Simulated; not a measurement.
MgF2 (Pa-3, No. 205, 12 atoms in the cell; start mp-1746; a measured phase of this formula has another space group) was calculated with G0W0@PBEsol (hard PAW, contour deformation, complete-basis limit).

Numerical settings: largest k mesh 6×6×6 (not extrapolated in the mesh).

Cell (relaxed with PBEsol):

```xyz
12
Lattice="4.9538 0.0000 0.0000 0.0000 4.9538 0.0000 0.0000 0.0000 4.9538" Properties=species:S:1:pos:R:3 pbc="T T T"
Mg     0.0000     2.4769     2.4769
Mg     2.4769     2.4769     0.0000
Mg     2.4769     0.0000     2.4769
Mg     0.0000     0.0000     0.0000
F      1.6848     0.7921     4.1618
F      3.2690     4.1618     0.7921
F      0.7921     4.1618     1.6848
F      4.1618     0.7921     3.2690
F      4.1618     1.6848     0.7921
F      0.7921     3.2690     4.1618
F      3.2690     3.2690     3.2690
F      1.6848     1.6848     1.6848
```

Task: Give the computed band gap.

Result: 
* **band gap**: 11.62 eV (direct)

Note: the gap holds a correction of +0.77 eV to the complete basis.

A start named mp-… is a Materials Project structure, which need not be a measured phase.

The program is a quantum-chemistry and plane-wave code.
